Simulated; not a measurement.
Base system: Mg in the hcp (Mg type) structure (space group P6_3/mmc, No. 194; a = 3.175 Å, c = 5.163 Å; relaxed with 0.1 eV smearing). Axes: x lies along a and z along c of the hexagonal cell.

Method: PBEsol (PAW, no spin-orbit coupling).

For the base:

```
Quantity                         Value
-----------------------------  -------
Pressure                       0.0 GPa
Shortest interatomic distance  3.166 Å
Band gap                          zero
```

Perturbation: uniaxial strain ε_xx = −0.50 %, all other strain components held at zero; the atoms keep their fractional positions (forces left on them: 0.004 eV/Å).

Task: Estimate the effect on the pressure, shortest interatomic distance and band gap.

Result: The pressure (mean of the normal stresses, compression positive) goes from zero to 0.2 GPa; the shortest interatomic distance falls by 0.007 Å to 3.159 Å; the band gap is still zero.

No phonon test of stability was made.
